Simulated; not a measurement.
GaGeO3 (model structure, started from the PbTiO3 type, P4mm, No. 99, 5 atoms in the cell) was calculated with r²SCAN (PAW).

Numerical settings: plane-wave cutoff 560 eV, 16×16×14 k mesh (along the axes of the cell as run), Fermi–Dirac smearing 0.05 eV, scalar-relativistic PAW data made under PBE.

Cell (relaxed at this level):

```cif
data_GaGeO3
_chemical_formula_sum 'Ga1 Ge1 O3'
_space_group_name_H-M_alt 'P4mm'
_space_group_IT_number 99
_space_group_name_Hall 'P 4 -2'
_cell_length_a 3.49383
_cell_length_b 3.49383
_cell_length_c 4.74240
_cell_angle_alpha 90.000
_cell_angle_beta 90.000
_cell_angle_gamma 90.000
loop_
_atom_site_label
_atom_site_type_symbol
_atom_site_symmetry_multiplicity
_atom_site_Wyckoff_symbol
_atom_site_fract_x
_atom_site_fract_y
_atom_site_fract_z
_atom_site_occupancy
Ga1 Ga 1 b 0.50000 0.50000 0.61268 1
Ge1 Ge 1 a 0.00000 0.00000 0.21453 1
O1 O 2 c 0.00000 0.50000 0.43635 1
O2 O 1 b 0.50000 0.50000 0.99028 1
```

Give the computed bulk modulus B0.


- bulk modulus B0 = 119 GPa

The run finds no gap.

Note: the bulk modulus is −V dP/dV from two relaxed cells at ±2 % in volume; the relaxation could raise the start's symmetry but not lower it, so the cell can be a saddle point.

The computed numbers hold no vibrational or temperature effects.

Cost on a shared machine: very roughly 13 core-minutes for the relaxation of the cell above, without the two strained cells.

A model structure was made by putting elements into a prototype or built by hand; it is no filed structure, need not be a known phase, and can be a saddle point held by its symmetry.
